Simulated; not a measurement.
## Parameter sweep on VO2 (P4_2/mnm, 6 atoms in the cell)

```yaml
crystal:
  lattice:
    - [4.56039, 0.00000, 0.00000]
    - [0.00000, 4.56039, 0.00000]
    - [0.00000, 0.00000, 3.08038]
  atoms:
    - { symbol: V, position: [0.00000, 0.00000, 0.00000], spin: 2.0 }
    - { symbol: V, position: [0.50000, 0.50000, 0.50000], spin: 2.0 }
    - { symbol: O, position: [0.29964, 0.29964, 0.00000] }
    - { symbol: O, position: [0.70036, 0.70036, 0.00000] }
    - { symbol: O, position: [0.20036, 0.79964, 0.50000] }
    - { symbol: O, position: [0.79964, 0.20036, 0.50000] }
```
(The spins are starting values, not results.)

Base run A: PBE+U, PAW files, self-consistent single point.

Its settings: basis.ecutwfc = 420 eV; kpoints.mp_grid.grid = 6 6 9; hamiltonian.xc = pbe; hamiltonian.pseudopotentials = {kind: paw} (the program's default PAW files); hamiltonian.hubbard.sites = [{species: V, l: d, u_eff: 3.25}] eV; hamiltonian.hubbard.projectors = ortho-atomic; magnetization.spin_polarized = true; scf.occupations.method = fermi_dirac; scf.occupations.width = 0.1 eV.

The starting cell comes from a database of computed structures (which also holds hypothetical and non-ambient phases and stackings), without a prior relaxation at this level. Its lattice was rescaled by a random factor within 2.5 % of one. The magnetic order is the one reached from the typed start; others were not searched systematically. With U or open f shells several self-consistent states can exist. In the base run, with a pressure of about -11 GPa the cell is away from its equilibrium volume at this level. The program's pressure includes its estimate of the finite-basis (Pulay) stress.

A dash stands where there is no value to compare (another energy zero or no entropy term, no result, no spin, no clean gap, or a mesh too coarse for one). 

These are the values that this program gave, and no reference: magnets with a U can end in a higher state.

Runs:
- B: hamiltonian.dispersion: default → d3bj [PBE-D3BJ+U]
- C: hamiltonian.xc: pbe → revpbe; hamiltonian.dispersion: default → d3bj [revPBE-D3BJ+U]
- D: hamiltonian.dispersion: default → d3bjatm [PBE-D3BJ-ATM+U]
- E: hamiltonian.xc: pbe → revpbe; hamiltonian.dispersion: default → d3bjatm [revPBE-D3BJ-ATM+U]
- F: hamiltonian.dispersion: default → d4 [PBE-D4+U]

```json
[
 {"run": "A", "pressure (GPa)": "-11.23", "largest force (eV/Å)": "0.030", "size of the net moment (μB/atom)": "0.33", "Hubbard energy (eV/atom)": "0.827", "dispersion energy (eV/atom)": "–"},
 {"run": "B", "pressure (GPa)": "-14.64", "largest force (eV/Å)": "0.034", "size of the net moment (μB/atom)": "0.33", "Hubbard energy (eV/atom)": "0.827", "dispersion energy (eV/atom)": "-0.221"},
 {"run": "C", "pressure (GPa)": "-14.33", "largest force (eV/Å)": "0.053", "size of the net moment (μB/atom)": "0.33", "Hubbard energy (eV/atom)": "0.824", "dispersion energy (eV/atom)": "-0.431"},
 {"run": "D", "pressure (GPa)": "-14.19", "largest force (eV/Å)": "0.034", "size of the net moment (μB/atom)": "0.33", "Hubbard energy (eV/atom)": "0.827", "dispersion energy (eV/atom)": "-0.206"},
 {"run": "E", "pressure (GPa)": "-13.88", "largest force (eV/Å)": "0.053", "size of the net moment (μB/atom)": "0.33", "Hubbard energy (eV/atom)": "0.824", "dispersion energy (eV/atom)": "-0.417"},
 {"run": "F", "pressure (GPa)": "-14.64", "largest force (eV/Å)": "0.033", "size of the net moment (μB/atom)": "0.33", "Hubbard energy (eV/atom)": "0.827", "dispersion energy (eV/atom)": "-0.203"}
]
```

Run E against A: The pressure goes from -11.23 to -13.88 GPa, the largest force goes from 0.030 to 0.053 eV/Å and the size of the net moment stays at 0.33 μB/atom.

Run F against A: The pressure goes from -11.23 to -14.64 GPa, the largest force moves little (0.030 to 0.033 eV/Å) and the size of the net moment stays at 0.33 μB/atom.

Keys are those of the program.
